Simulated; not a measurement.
Consider the energy of one form of W over another. The value is E(A) − E(B), in meV per atom.

A: W (diamond, Fd-3m), 2 atoms in the cell; this is a structure built by hand that this text hasn't matched to a measured one; spin state with PBE: run without spin, k-point mesh 18×18×18 on the run's own vectors.
```
CELL_PARAMETERS angstrom
      0.00000     2.91600     2.91600
      2.91600     0.00000     2.91600
      2.91600     2.91600     0.00000
ATOMIC_POSITIONS crystal
  W  0.00000 0.00000 0.00000
  W  0.25000 0.25000 0.25000
```

B: W (bcc, Im-3m), 1 atom in the cell; spin state with PBE: run without spin, k-point mesh 26×26×26 on the run's own vectors.
```
W
1.0
   -1.59185     1.59185     1.59185
    1.59185    -1.59185     1.59185
    1.59185     1.59185    -1.59185
W
1
Cartesian
  0.00000   0.00000   0.00000
```

Computed with an electronic-structure code (plane waves, PAW), the program's default PAW set, cutoff 420 eV, 500 eV for r2SCAN. The structures are at rest with PBE; other levels are single points on them. Neutral cells; Fermi-Dirac smearing of at most 0.10 eV in the solids, energies taken to zero width. The lattices are those relaxed with PBE, so at other levels the solids can be strained, which adds to the spread. A dispersion term (D3(BJ), or D4 for r2SCAN) was computed beside these levels and is taken off wherever the name lacks it. No zero-point or thermal terms. The runs are scalar-relativistic, without spin-orbit coupling. No phonons were computed, so the higher form may be unstable once its symmetry is let go.

Give the value at the level PBE.

2654 meV/atom for A less B, so W (bcc, Im-3m) (B) lies lower.

List the value at the remaining levels and say how far they part.


```json
[
 {"Functional": "r2SCAN", "value (meV/atom)": "2841", "less PBE": "187"}
]
```

The levels shown span 187 meV/atom, from PBE (2654) to r2SCAN (2841).

The program is a quantum-chemistry and plane-wave code.
